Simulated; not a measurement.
```xyz
7
Lattice="3.6177 0.0000 0.0000 -1.8089 3.1330 0.0000 0.0000 0.0000 32.3910" Properties=species:S:1:pos:R:3 pbc="T T T"
S      1.8089     1.0443     8.9005
Hf     0.0000     0.0000    10.3442
S      0.0000     2.0887    11.8296
Pb     0.0000     2.0887    14.9562
Pb     1.8089     1.0443    17.7654
Pb     0.0000     0.0000    20.5455
Pb     0.0000     2.0887    23.3904
```

Method: PBE+D3(BJ) (plane waves to 420 eV, PAW). Spin–orbit coupling is left out; with elements this heavy it can move edges by tenths of an eV. Its k-point mesh 15×15×1, Fermi–Dirac width 0.05 eV. A dipole correction is on.

**Question.** Name the layers and their stacking, and give its binding and band alignment.

**Answer.** Pb-slab (1×1) on HfS2 (1×1), started at parallel, shifted by (1/3,2/3) (HfS2 octahedral (1T); facing Pb atop S, held by symmetry; layers strained to one cell); the local minimum reached from a spacing of 2.9 Å, and another start can end elsewhere.
| Quantity | Value |
|---|---|
| step of the vacuum level across the stack (top less bottom) | -1.20 eV |
| in-plane strain of Pb-slab against the same thin slab relaxed alone | +4.2 % |
| interaction energy of the frozen layers | -32.0 meV/Å² |
| interaction energy without the D3 term at this geometry | -6.9 meV/Å² |
| work functions of the lower and upper faces | 5.15 and 3.95 eV |
| electron and hole barriers of HfS2, by shifting the isolated sheet's edges rigidly with the potential inside it | 0.00 and 1.18 eV |
| work function of the free Pb-slab face | 3.85 eV |
| electron barrier by the Schottky–Mott rule, from the layers frozen as in the stack | -1.37 eV |
